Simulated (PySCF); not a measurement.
PySCF 2.14.0, WB97X/def2-svp: Al(H)(Me)2(PH3) (P.[CH3][AlH][CH3]), 14 atoms. The geometry is a generated start, not checked to be a minimum at this level.

| Quantity | Result |
|---|---|
| task | energy |
| method | wb97x |
| basis | def2-svp |
| two-electron scheme | exact four-centre integrals |
| mf.init_guess | minao (default) |
| mf.DIIS | CDIIS (default) |
| mf.diis_space | 8 (default) |
| mf.grids.level | 3 (default) |
| basis functions | 114 |
| grid points | 164680 |

```xyz
14

Al    -0.3899    -0.1918     0.5599
H     -1.2439    -1.4607     0.1533
C      1.1999    -0.6195     1.6888
H      1.0523    -1.5848     2.1930
H      1.3680     0.1172     2.4859
H      2.1518    -0.7055     1.1484
C     -1.2896     1.5724     0.3227
H     -1.7611     1.9592     1.2335
H     -2.0919     1.5126    -0.4258
H     -0.6132     2.3619    -0.0257
P      0.4169    -0.4433    -1.8647
H      0.8925    -1.7439    -1.9351
H      1.0746    -0.0317    -3.0206
H     -0.7664    -0.7421    -2.5135
```

The reference run uses exact four-centre integrals. Each setting ran once; only counts and results are compared.

Settings tried, all else as in the reference:
- mol.max_memory = 200 MB, mf.direct_scf_tol = 1e-08, mf.conv_tol = 1e-06 Hartree
- mol.max_memory = 200 MB, mf.direct_scf_tol = 1e-11
- mol.max_memory = 200 MB, mf.direct_scf_tol = 1e-07, mf.conv_tol = 1e-06 Hartree
- mol.max_memory = 200 MB, mf.direct_scf_tol = 1e-09

### Question
Which settings reproduce the reference to 1.0 meV/atom in energy?

### Answer
Within it: mol.max_memory = 200 MB, mf.direct_scf_tol = 1e-11; mol.max_memory = 200 MB, mf.direct_scf_tol = 1e-08, mf.conv_tol = 1e-06 Hartree; mol.max_memory = 200 MB, mf.direct_scf_tol = 1e-09; mol.max_memory = 200 MB, mf.direct_scf_tol = 1e-07, mf.conv_tol = 1e-06 Hartree. No setting lies outside.

```json
[
 {"setting": "mol.max_memory = 200 MB, mf.direct_scf_tol = 1e-11", "energy against the reference": "under 0.001 meV/atom"},
 {"setting": "mol.max_memory = 200 MB, mf.direct_scf_tol = 1e-08, mf.conv_tol = 1e-06 Hartree", "energy against the reference": "under 0.001 meV/atom"},
 {"setting": "mol.max_memory = 200 MB, mf.direct_scf_tol = 1e-09", "energy against the reference": "under 0.001 meV/atom"},
 {"setting": "mol.max_memory = 200 MB, mf.direct_scf_tol = 1e-07, mf.conv_tol = 1e-06 Hartree", "energy against the reference": "−0.012 meV/atom"}
]
```

Total energies are compared; such shifts often cancel in part in energy differences. The small max_memory forces a direct SCF, where direct_scf_tol acts; the reference holds its integrals in memory. Also tried and not ranked: mol.max_memory = 200 MB, mf.direct_scf_tol = 1e-08 (ended without SCF convergence in 50 cycles); mol.max_memory = 200 MB, mf.direct_scf_tol = 1e-10 (same energy as a listed run); mol.max_memory = 200 MB, mf.direct_scf_tol = 1e-12 (same energy as a listed run); mol.max_memory = 200 MB (same energy as a listed run); mol.max_memory = 200 MB, mf.direct_scf_tol = 1e-06, mf.conv_tol = 1e-06 Hartree (ended without SCF convergence in 50 cycles). The tolerance is a choice made for this comparison.
